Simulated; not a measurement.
Consider a 16-atom supercell of Si in the diamond structure (space group Fd-3m, No. 227) at its relaxed geometry.

```
Si
1.0
    0.00000     5.44406     5.44406
    5.44406     0.00000     5.44406
    5.44406     5.44406     0.00000
Si
16
Direct
  0.25000   0.25000   0.25000
  0.25000   0.25000   0.75000
  0.25000   0.75000   0.25000
  0.25000   0.75000   0.75000
  0.75000   0.25000   0.25000
  0.75000   0.25000   0.75000
  0.75000   0.75000   0.25000
  0.75000   0.75000   0.75000
  0.37500   0.37500   0.37500
  0.37500   0.37500   0.87500
  0.37500   0.87500   0.37500
  0.37500   0.87500   0.87500
  0.87500   0.37500   0.37500
  0.87500   0.37500   0.87500
  0.87500   0.87500   0.37500
  0.87500   0.87500   0.87500
```

The values are results of r2SCAN, no SOC, earlier PAW set, not measurements.

One neutral defect a cell, atoms relaxed at fixed cell.

One change was made to it. Results:

The largest displacement of a host atom from its site in the perfect cell amounts to 0.10 Å; the pressure goes from zero to 2.7 GPa.

**Question.** Which of these changes matches the shifts?
A) Ge on a Si site
B) Li interstitial (started 2.22 Å from the nearest host atom)
C) Ti on a Si site
D) H interstitial (started 2.22 Å from the nearest host atom)

**Answer.** C, Ti on a Si site. For comparison, the pressure in the other runs: Ge on a Si site gives 0.6 GPa; Li interstitial (started 2.22 Å from the nearest host atom) gives 1.2 GPa; H interstitial (started 2.22 Å from the nearest host atom) gives 0.4 GPa.

The magnetic state is the one reached from the starting moments; the real material's order can differ, and small cells can't hold many antiferromagnetic ones. The cell is small, so the values are those of an ordered compound at a high defect concentration; dilute-limit values will differ. A case with no gap was solved on a k-mesh chosen for an insulator, which is coarse for it. Starting moments died away, wholly or in part, for Ti on a Si site, Ge on a Si site, Li interstitial (started 2.22 Å from the nearest host atom) and H interstitial (started 2.22 Å from the nearest host atom); another magnetic solution may exist.
